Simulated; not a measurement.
## GaP, response to strain

The reference is GaP in the zinc blende structure (space group F-43m, No. 216; a = 5.506 Å). Axes: x, y, z lie along the cube axes.

Strains are applied to the cell and any free atomic positions relax.

Method: PBE, PAW, 420 eV (no spin-orbit coupling).

Notes on the quantities. energy relative to the base: free energy F.

```tsv
uniaxial strain ε_zz (%)	energy relative to the base (meV/atom)
-3	7.5
-2.5	5.2
-2	?
-1.5	1.9
-1	0.8
-0.5	0.2
0	0.0
```

Question: Fit ΔE = Aε² + Bε³ (ε in %) to the rows shown and predict the withheld row.

Answer: Least squares on the printed values gives A = 0.832 and B = -0.00034 meV/atom (largest residual 0.0 meV/atom); this predicts 3.3 meV/atom, and the run gives 3.3 meV/atom, in agreement.

Whether these cells are dynamically stable was not tested.
